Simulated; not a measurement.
Consider BeTe in the zinc blende structure (space group F-43m, No. 216; a = 5.664 Å). Axes: x, y, z lie along the cube axes.

Calculations: DFT with PBE, PAW potentials and a 420 eV plane-wave cutoff, without spin-orbit coupling.

For the base:

- Valence-band top at Γ = 0.00, 0.00, 0.00 eV
- Band gap = 2.03 eV

Perturbation: uniaxial stress, 1 GPa tension along x, with the cell and atoms free to relax against it.

Task: How does this affect the energy relative to the base, valence-band top at Γ and band gap?

Result: The energy increases by 0.9 meV/atom; the valence-band top at Γ (three highest levels, from the VBM) goes from 0.00, 0.00, 0.00 eV to 0.00, 0.00, -0.09 eV; the band gap falls by 0.05 eV (2.03 eV → 1.98 eV).

Spin-orbit coupling, missing from the scalar runs, can matter with Te. Load acts through the strain it causes; cell and atoms are relaxed under it. Beyond what the load breaks, stability against distortions was not tested.
